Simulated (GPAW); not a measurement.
GPAW 25.7.0, DFT, PBE, plane waves, PAW datasets of gpaw-data 1.0.1: diamond-structure Ge, atoms displaced (Ge8), 8 atoms. Basis and mesh were picked for this test and aren't claimed converged.

cell: 8.00, 8.00, 4.00 Å; 60, 60, 60°
distance to the nearest atom: 2.36 to 2.44 Å
task: scf
mode.name: pw
mode.ecut: 350 eV
xc: PBE
k mesh: 6×6×6
kpts.gamma: true
occupations.name: fermi-dirac
occupations.width: 0.02 eV
convergence.density (electrons an electron): 1e-05
convergence.energy (eV an electron): 1e-06
maxiter: 150
parallel.kpt: 32
parallel.band: 1
parallel.domain: 1
parallel.sl_auto: false
parallel.augment_grids: true
eigensolver.name: dav (default)
eigensolver.niter: 2 (default)
mixer.backend: pulay (default)
mixer.method: separate (default)
mixer.beta: 0.05 (default)
mixer.nmaxold: 5 (default)
mixer.weight: 50 (default)
convergence.eigenstates (eV² an electron): 4e-08 (default)
k-points after symmetry: 112
bands: 24
electrons: 32
plane waves: 2712
coarse grid: 35*35*18
symmetry operations: 1

Hardware: AMD EPYC (Zen 5), 96 cores on 1 socket, no SMT, 12 L3 cache groups.

Run on 32 ranks, it takes 7.1 s from launch to exit:

```bash
OMP_NUM_THREADS=1 mpirun -np 32 gpaw python run.py
```

From its output:

```
cores: 32
OMP_NUM_THREADS: 1
Symmetries present (total): 1
112 k-points in the irreducible part of the Brillouin zone
Wave functions: Plane wave expansion
  Cutoff energy: 350.000 eV
  Number of coefficients (min, max): 2641, 2712
  ScaLapack parameters: grid=1x1, blocksize=None
   Davidson(niter=2)
  Coarse grid: 35*35*18 grid
  Fine grid: 70*70*36 grid
  Method: separate
  Backend: pulay
  Linear mixing parameter: 0.05
  old densities: 5
  Damping of long wavelength oscillations: 50
  Calculator: 18.03 MiB
Total number of cores used: 32
Parallelization over k-points: 32
Domain decomposition: 1 x 1 x 1
                      4 x 4 x 2 (xc only)
Number of atoms: 8
Number of atomic orbitals: 32
Number of bands in calculation: 24
Number of valence electrons: 32
...
Timing:                              incl.     excl.
-----------------------------------------------------------
Forces:                              0.101     0.101   1.7%
Hamiltonian:                         0.032     0.000   0.0%
 Atomic:                             0.011     0.011   0.2%
  XC Correction:                     0.000     0.000   0.0%
 Calculate atomic Hamiltonians:      0.013     0.013   0.2%
 Communicate:                        0.000     0.000   0.0%
 Initialize Hamiltonian:             0.000     0.000   0.0%
 Poisson:                            0.000     0.000   0.0%
 XC 3D grid:                         0.007     0.007   0.1%
LCAO initialization:                 0.265     0.003   0.0%
 LCAO eigensolver:                   0.085     0.000   0.0%
  Calculate projections:             0.000     0.000   0.0%
  DenseAtomicCorrection:             0.000     0.000   0.0%
  Distribute overlap matrix:         0.000     0.000   0.0%
  Orbital Layouts:                   0.001     0.001   0.0%
  Potential matrix:                  0.082     0.082   1.4%
  Sum over cells:                    0.001     0.001   0.0%
 LCAO to grid:                       0.136     0.136   2.3%
 Set positions (LCAO WFS):           0.042     0.008   0.1%
  Basic WFS set positions:           0.000     0.000   0.0%
  Basis functions set positions:     0.000     0.000   0.0%
  P tci:                             0.013     0.013   0.2%
  ST tci:                            0.016     0.016   0.3%
  mktci:                             0.005     0.005   0.1%
PWDescriptor:                        0.064     0.064   1.1%
SCF-cycle:                           4.893     0.927  15.8%
 Davidson:                           2.639     0.590  10.0%
  Apply H:                           0.422     0.414   7.0%
   HMM T:                            0.008     0.008   0.1%
  Subspace diag:                     0.500     0.004   0.1%
   calc_h_matrix:                    0.450     0.027   0.5%
    Apply H:                         0.422     0.413   7.0%
     HMM T:                          0.010     0.010   0.2%
   diagonalize:                      0.012     0.012   0.2%
   rotate_psi:                       0.034     0.034   0.6%
  calc. matrices:                    1.018     0.163   2.8%
   Apply H:                          0.855     0.835  14.2%
    HMM T:                           0.020     0.020   0.3%
  diagonalize:                       0.054     0.054   0.9%
  rotate_psi:                        0.056     0.056   0.9%
 Density:                            0.614     0.000   0.0%
  Atomic density matrices:           0.012     0.012   0.2%
  Mix:                               0.327     0.327   5.6%
  Multipole moments:                 0.002     0.002   0.0%
  Pseudo density:                    0.274     0.273   4.7%
   Symmetrize density:               0.000     0.000   0.0%
 Hamiltonian:                        0.707     0.007   0.1%
  Atomic:                            0.273     0.273   4.6%
   XC Correction:                    0.000     0.000   0.0%
  Calculate atomic Hamiltonians:     0.279     0.279   4.7%
  Communicate:                       0.001     0.001   0.0%
  Poisson:                           0.006     0.006   0.1%
  XC 3D grid:                        0.140     0.140   2.4%
 Orthonormalize:                     0.006     0.000   0.0%
  calc_s_matrix:                     0.001     0.001   0.0%
  inverse-cholesky:                  0.000     0.000   0.0%
  projections:                       0.004     0.004   0.1%
  rotate_psi_s:                      0.001     0.001   0.0%
Set symmetry:                        0.002     0.002   0.0%
Other:                               0.518     0.518   8.8%
-----------------------------------------------------------
Total:                                         5.875 100.0%
```

Wall times, medians of two to five repeats, each run alone on the node (launch to exit). Processes are pinned to neighbouring cores unless said otherwise. The build: conda-forge: Open MPI, OpenMP, OpenBLAS, FFTW, ScaLAPACK, ELPA; another build can shift the numbers. Scratch files lie in a memory file system.

**Question.** What holds this run back, and which change relieves it on the same cores with the result kept within 1.0 meV/atom in energy, 10 meV/Å in forces (largest component)?

**Answer.** The largest part is the band solver (Davidson, Orthonormalize), 37 % of the time from launch to exit. Inside it, applying H to the orbitals takes 1.7 s of 2.6 s. One change that relieves it (others may too): going from convergence.density = 1e-05, convergence.energy = 1e-06 to convergence.density = 0.001, convergence.energy = 0.0005 (default), the fastest among the values tried that keep the result: 7.1 s to 4.8 s (1.5× as fast). The largest move is in the band solver (Davidson, Orthonormalize): 2.6 s to 1.4 s. SCF iterations go from 23 to 12. These two results differ by: energy under 0.001 meV/atom, forces (largest component) 5.8 meV/Å. Others tried: convergence.density = 0.0001, convergence.energy = 0.0005 (default) (5.9 s); convergence.density = 1e-05, convergence.energy = 0.0005 (default) (7.1 s); convergence.density = 1e-05, convergence.eigenstates = 1e-06, convergence.energy = 0.0005 (default) (7.1 s); convergence.density = 1e-05, convergence.eigenstates = 1e-10, convergence.energy = 0.0005 (default) (7.1 s); convergence.density = 0.001, convergence.energy = 0.0005 (default), convergence.forces = 0.001 (7.7 s); convergence.density = 1e-06, convergence.energy = 0.0005 (default) (8.6 s); convergence.density = 1e-07, convergence.energy = 0.0005 (default) (11 s). Launch, exit and the like take 1.2 s of the 4.8 s.
